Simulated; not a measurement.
Step 2 of the relaxation of Sn on the In site + O interstitial in bixbyite In2O3, charge −1: positions (Å) and forces (eV/Å). All values below come from PBE, PAW (plane waves to 420 eV). 2×2×2 Γ-centred k-points, no spin polarisation. The relaxation began from host sites, with small random moves. Other starts of this defect can end lower.

```
81
Lattice="10.2897 0.0000 0.0000 0.0000 10.2897 0.0000 0.0000 0.0000 10.2897" Properties=species:S:1:pos:R:3:forces:R:3 pbc="T T T"
In    -0.0342     2.5472     4.8195   -0.1127   -0.0694    0.0111
In     0.0037     2.5112     9.9569   -0.0956   -1.1889   -0.1115
In    -0.0123     7.7934     0.3312   -0.0165    0.9033   -0.0630
In    -0.0077     7.7248     5.5011    0.0137    0.1745   -0.0730
In     0.3651    -0.0249     7.8155   -0.3528    0.0596    0.7275
In     0.3211     5.1545     2.5744   -0.0564    0.2682   -0.3783
In     2.5533     0.3395     5.1617   -0.1088   -0.1184    0.1276
Sn     2.5581     2.5728     2.5744   -0.1435   -0.1345   -0.2893
In     2.5930     2.5957     7.6835   -0.2533   -0.1938    0.1233
In     2.5725     4.8396    -0.0424   -0.4000   -0.2595    0.0730
In     2.5760     5.5030     5.1485   -0.2137   -0.0393   -0.0531
In     2.5891     7.6791     2.5992   -0.2115    0.2945   -0.3324
In     2.6067     7.7029     7.6856   -0.0237    0.0976    0.0206
In     2.5045     9.9381     0.0073   -1.2083   -0.0374   -0.2641
In     4.7942     0.0033     2.5628    0.2248   -0.3503   -0.1768
In     4.8084     5.1404     7.7142    0.0676    0.1695    0.2401
In     5.1492     2.5600     0.3519    0.2655   -0.0941   -0.2961
In     5.1512     2.5726     5.4976   -0.0152   -0.1301    0.1033
In     5.1564     7.7208     4.8036    0.0329    0.2508    0.0039
In     5.1554     7.7406     9.9387   -0.0745    0.1505    0.0878
In     5.4991     0.0008     7.7243   -0.0401    0.0013    0.1707
In     5.4868     5.1337     2.5727    0.1680    0.2345   -0.0921
In     7.7997     0.3495    -0.0057    0.8311   -0.1169   -0.0179
In     7.6819     2.5878     2.6016    0.1155   -0.1228   -0.0505
In     7.6972     2.5901     7.7081    0.1302   -0.0130    0.2073
In     7.7221     4.7994     5.1502    0.1144    0.1524    0.0957
In     7.7181     5.4944    -0.0025    0.1966    0.0707    0.0241
In     7.6891     7.7026     2.6001    0.2144    0.1071   -0.0925
In     7.7262     7.7312     7.7267    0.0936    0.0911    0.1042
In     7.7328     9.9399     5.1462    0.1684    0.0190    0.0480
In     9.9405    -0.0068     2.4749    0.0352    0.1070   -0.7954
In     9.9373     5.1535     7.7227    0.0689   -0.1483    0.3234
O      1.1139     1.5813     6.3488    0.0927    0.0871   -0.3329
O      1.1721     3.4953     1.2149    0.4962   -0.0726    0.4809
O      1.1328     6.7098     3.9460    0.0197   -0.2377    0.1324
O      1.2061     8.5619     8.9840    0.4302   -0.4516    0.0220
O      1.2294     1.1674     3.5296    0.3120    0.3369   -0.4196
O      1.1932     3.9729     8.7100    0.0827    0.4699    0.0133
O      1.2070     6.2588     6.7222    0.1102   -0.1177   -0.1309
O      1.2745     9.0850     1.6912    0.3372   -0.7811    0.8216
O      1.7080     1.2591     9.0566    0.6363    0.2176   -0.3800
O      1.6131     3.9113     3.9436    0.3488   -0.2172   -0.0106
O      1.5649     6.3440     1.1225    0.1816   -0.4132    0.0389
O      1.5790     9.0786     6.2649    0.1370   -0.0532   -0.1443
O      3.5202     1.2194     1.1569   -0.3051    0.5598    0.5235
O      3.5585     3.9450     6.2535   -0.0076   -0.0627    0.0353
O      3.5818     6.3512     9.1456    0.1346   -0.0280   -0.0750
O      3.5740     9.1134     3.9990    0.0493   -0.0535    0.2292
O      3.9427     1.1305     6.7051    0.0860    0.0725   -0.2431
O      3.9035     3.9778     1.6315   -0.3338   -0.3245    0.2488
O      3.9433     6.2669     3.5684   -0.0334   -0.0021   -0.0761
O      3.9354     9.1580     8.7012    0.2745    0.0827   -0.1122
O      3.9707     1.6474     3.9020   -0.2696    0.2819   -0.2862
O      4.0150     3.5683     9.0944    0.1462    0.1169    0.0351
O      4.0311     6.7162     6.3346   -0.0460    0.0462    0.0974
O      3.9646     8.7168     1.1870    0.4926   -0.0236    0.0877
O      6.2799     1.5863     9.0911   -0.2445    0.0732   -0.0214
O      6.2601     3.5755     3.9560    0.0165   -0.1442   -0.1355
O      6.2613     6.7317     1.2148   -0.1941   -0.1706    0.0373
O      6.2851     8.7032     6.3618   -0.0125   -0.0675   -0.0337
O      6.3657     1.1328     1.5779   -0.5970   -0.0528    0.2051
O      6.3425     4.0216     6.7241    0.0596   -0.0383    0.0339
O      6.3549     6.2906     8.7005    0.0214   -0.0665   -0.0622
O      6.3417     9.1648     3.5782   -0.0957   -0.0016    0.0534
O      6.7179     1.2114     6.2743   -0.0668    0.0422   -0.1700
O      6.7142     3.9473     1.1288   -0.3081    0.0447    0.1277
O      6.7122     6.3364     4.0220    0.0689    0.0738   -0.0051
O      6.7477     9.0924     9.1585   -0.0117   -0.0362   -0.0654
O      8.7049     1.2055     4.0288    0.0536    0.0144    0.0649
O      8.7221     3.9328     9.1741   -0.2077    0.2567   -0.0133
O      8.6916     6.3615     6.2876   -0.0210    0.0066   -0.0593
O      8.5752     9.0287     1.2128   -0.5603   -0.2845    0.4372
O      9.0106     1.2007     8.6117   -0.0416    0.4316   -0.4929
O      9.0774     4.0188     3.5682    0.1042    0.1104    0.1743
O      9.0851     6.3068     1.5816   -0.0542   -0.3425    0.1068
O      9.0920     9.1703     6.7445   -0.0644   -0.1324    0.0262
O      9.0951     1.7189     1.3190   -0.4651    0.5209   -0.0713
O      9.1457     3.5751     6.3581    0.0168    0.0872   -0.1511
O      9.1543     6.7376     9.0932   -0.1058    0.0200   -0.1400
O      9.1748     8.7061     3.9237   -0.0580   -0.0791    0.2968
O      0.0364    -0.0025     0.0360   -0.0193    0.1678   -0.1039
```

The cell's energy here lies 1.68 eV above the relaxed end, reached after 16 steps.
